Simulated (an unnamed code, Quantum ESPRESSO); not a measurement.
A Quantum ESPRESSO input for a self-consistent single point of GaN (P6_3mc, 4 atoms in the cell) (DFT, PBEsol, plane waves, GBRV 1.5 ultrasoft (PBESOL) pseudopotentials):

```fortran
&CONTROL
   calculation = 'scf'
   prefix = 'GaN'
   outdir = './work'
   pseudo_dir = './'
   verbosity = 'high'
   tprnfor = .true.
   tstress = .true.
/
&SYSTEM
   ibrav = 4
   celldm(1) = 5.9291821051
   celldm(3) = 1.628245301718
   nat = 4
   ntyp = 2
   ecutwfc = 50
   ecutrho = 250
   occupations = 'smearing'
   smearing = 'fermi-dirac'
   degauss = 0.0036749
/
&ELECTRONS
   conv_thr = 1.0d-10
   mixing_beta = 0.3
/
ATOMIC_SPECIES
Ga    69.7230  ga_pbesol_v1.4.uspp.F.UPF
N     14.0070  n_pbesol_v1.2.uspp.F.UPF
ATOMIC_POSITIONS {crystal}
Ga    0.6666666667    0.3333333333    0.4990800000
Ga    0.3333333333    0.6666666667    0.9990800000
N     0.6666666667    0.3333333333    0.8759200000
N     0.3333333333    0.6666666667    0.3759200000
K_POINTS {automatic}
6 6 4  0 0 0
```

Task: Give the unnamed-code input for the same structure, mesh, smearing and functional.

Result: This is the input that was run; spellings and numerical settings could be chosen otherwise.

Unnamed-code input:
```yaml
crystal:
  lattice:
    - [3.137588, 0.000000, 0.000000]
    - [-1.568794, 2.717231, 0.000000]
    - [0.000000, 0.000000, 5.108763]
  atoms:
    - { symbol: Ga, position_ang: [1.568796, 0.905743, 2.549681] }
    - { symbol: Ga, position_ang: [-0.000002, 1.811488, 5.104063] }
    - { symbol: N, position_ang: [1.568796, 0.905743, 4.474868] }
    - { symbol: N, position_ang: [-0.000002, 1.811488, 1.920486] }
kpoints:
  mp_grid: { grid: [6, 6, 4] }
hamiltonian:
  xc: pbesol
  pseudopotentials: { paw: { folder: ./paw }, kind: paw }
scf:
  occupations: { method: fermi_dirac, width: 0.05 eV }
output:
  forces: true
  eigenvalues: true
  stress: true
```

Basis settings and potentials, where a program has them, do not carry over. This input uses DFT, PBEsol, plane waves, PAW files made with PBE.

The starting cell comes from a database of computed structures (which also holds hypothetical and non-ambient phases and stackings), without a prior relaxation at this level. Its lattice was rescaled by a random factor within 2.5 % of one.
